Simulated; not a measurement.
Base system: Sn (space group I4_1/amd, No. 141; a = 5.950 Å, c = 3.214 Å; relaxed with 0.1 eV smearing). Axes: x, y, z lie along a, b, c of the conventional cell.

The values are results of PBE (PAW; 420 eV plane waves; no spin-orbit coupling), earlier PAW set, not measurements.

Strains are applied to the cell and any free atomic positions relax; under biaxial strain the out-of-plane vector relaxes too; under stress the whole cell relaxes.

One change was made to it. Results:

```tsv
quantity	base	after
band gap	zero	zero
volume per atom	28.44 Å³	28.79 Å³
energy relative to the base (free energy F)	0 meV/atom	+1.8 meV/atom
```

Problem. What was done to the base?
A) isotropic strain +1.24 %
B) biaxial strain −4.86 %, plane normal [001], relaxed out of plane
C) biaxial strain +1.04 %, plane normal [001], relaxed out of plane
D) uniaxial stress, 2 GPa compression along z

Solution. C, biaxial strain +1.04 %, plane normal [001], relaxed out of plane. For comparison, the energy relative to the base in the other runs: isotropic strain +1.24 % gives +5.5 meV/atom; biaxial strain −4.86 %, plane normal [001], relaxed out of plane gives +44 meV/atom; uniaxial stress, 2 GPa compression along z gives +4.0 meV/atom.

A biaxial case was relaxed in a doubled cell and then solved in the primitive one. Stability under load was not tested beyond the relaxation.
